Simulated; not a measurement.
**Si on the 1x1 (110) surface of bcc Ta, one in a 1x1 cell, started at the site 'bridge Ta-Ta (span 2.9 Å)'**

Level of theory: PBE (plane waves to 420 eV, PAW).

Set-up: 5 atoms, 6.8 Å thick at the start under the adsorbate (thin: gaps and levels are the slab's own); mesh 10x10x1; 0.1 eV smearing; dipole correction on; 2 atoms held, the rest relaxed; symmetry of the start imposed; no spin, no spin-orbit, no U, no dispersion correction. At the end it is bonded to 2 Ta. In PBE this state lies 0.26 eV over the lowest of the starts that converged ('hollow Ta-Ta-Ta').

```
Quantity                                                                                                                  Result
--------------------------------------------------------------------------------------  ----------------------------------------
adsorption energy of Si against bulk silicon                                                                            -0.34 eV
work function of the top face                                                                                            5.06 eV
change of the work function                                                                                              0.29 eV
change of the step from the bottom to the top vacuum level, against the clean slab                                       0.35 eV
energy released by relaxation                                                                                            0.14 eV
height of the binding atom over the mean of the host atoms within 0.3 Å of the top one                                   2.268 Å
nearest host atoms of the binding atom                                                                          two Ta at 2.69 Å
largest move of a host atom                                                                                               0.09 Å
cost                                                                                      about 70 core-seconds (a rough figure)
```

A negative adsorption energy means that the adsorbate is more stable on the surface than in its reference.
